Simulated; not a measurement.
**Convergence study of the plane-wave cutoff for CuGaSe2 (C2, 8 atoms in the cell)**

```yaml
crystal:
  lattice:
    - [-2.79097, 2.79097, 5.48245]
    - [2.79097, -2.79097, 5.48245]
    - [2.79097, 2.79097, -5.48245]
  atoms:
    - { symbol: Ga, position: [0.50456, 0.50456, 0.00000] }
    - { symbol: Ga, position: [0.25000, 0.75000, 0.50000] }
    - { symbol: Cu, position: [0.00000, 0.00000, 0.00000] }
    - { symbol: Cu, position: [0.75000, 0.25000, 0.50000] }
    - { symbol: Se, position: [0.87500, 0.87500, 0.50000] }
    - { symbol: Se, position: [0.12500, 0.62500, 0.00000] }
    - { symbol: Se, position: [0.37500, 0.37500, 0.50000] }
    - { symbol: Se, position: [0.62500, 0.12500, 0.00000] }
```

Method: PBE (plane waves, PAW).

Base settings: basis.ecutwfc = 30.9 Ry; kpoints.mp_grid.grid = 2 2 2; hamiltonian.xc = pbe; hamiltonian.pseudopotentials = {kind: paw} (the program's default PAW files); scf.occupations.method = fermi_dirac; scf.occupations.width = 0.0007 Ry.

The second cell is the first with its lattice scaled by 0.98.

The mesh stays at the base's, so the ladder's end is converged at best in this setting alone.

The first pressure column holds the program's estimate of the finite-basis (Pulay) stress, which hides part of the cutoff error; the other is without it.

Only quantities that move along the ladder and can be compared are tabulated; the gap is left out on so coarse a mesh.

The count of work is k-points × plane waves × bands × iterations; it is no time. 

The starting cell has typed, rounded lattice constants, without a prior relaxation at this level. Its lattice was rescaled by up to half a per cent. One atom was moved a little off its site on purpose. Spin polarisation is off. In the base run, with a pressure of about 4 GPa the cell is away from its equilibrium volume at this level.

```csv
basis.ecutwfc,free energy less the last step's (meV/atom),energy of the compressed cell less the first (meV/atom),pressure (GPa),pressure without the Pulay estimate (GPa),largest difference of a force vector from the last step's (eV/Å),count of work / last
10.7 Ry,44213.55,3376.59,-6.69,-1092.67,2.738,0.057
12.5 Ry,19599.97,467.51,13.59,-546.21,0.802,0.067
14 Ry,9892.61,215.22,5.88,-313.27,0.824,0.091
15.4 Ry,5336.17,-31.96,6.22,-191.72,0.539,0.10
16.9 Ry,2402.55,150.18,5.02,-100.96,0.161,0.12
18.4 Ry,1018.31,200.63,5.72,-48.82,0.035,0.14
21.7 Ry,139.03,51.26,4.26,-6.00,0.006,0.16
24.6 Ry,16.51,54.36,4.32,2.78,0.005,0.19
27.9 Ry,2.74,54.31,4.28,4.19,0.000,0.21
30.9 Ry,1.77,54.28,4.27,4.23,0.000,0.24
33.8 Ry,1.00,54.25,4.27,4.23,0.000,0.30
37.1 Ry,0.43,54.25,4.27,4.25,0.000,0.35
41.5 Ry,0.17,54.26,4.27,4.26,0.000,0.42
46.3 Ry,0.10,54.25,4.27,4.26,0.000,0.49
54 Ry,0.05,54.24,4.27,4.27,0.000,0.62
61.7 Ry,0.02,54.24,4.27,4.26,0.000,0.75
74.2 Ry,0.00,54.24,4.27,4.27,0.000,1.0
```

Coarsest basis.ecutwfc that holds the pressure within 0.05 GPa of the last step, with all finer ones: 27.9 Ry, at 0.21 of the last step's count of work; the step before is off by 0.06 GPa.

Coarsest basis.ecutwfc that holds the forces within 0.02 eV/Å of the last step, with all finer ones: 21.7 Ry, at 0.16 of the last step's count of work; the step before is off by 0.035 eV/Å.

Coarsest basis.ecutwfc that holds the free energy within 5 meV/atom of the last step, with all finer ones: 27.9 Ry, at 0.21 of the last step's count of work; the step before is off by 17 meV/atom.

The energy difference between the two cells stays within 1 meV/atom of the last step's from 24.6 Ry on, the total only from 33.8 Ry on: much of the error is common to both cells and cancels.

At the lowest cutoff the pressure without the Pulay estimate lies 1100 GPa under the last step's, the usual sign of Pulay stress in an incomplete plane-wave basis.

Keys are those of the program.
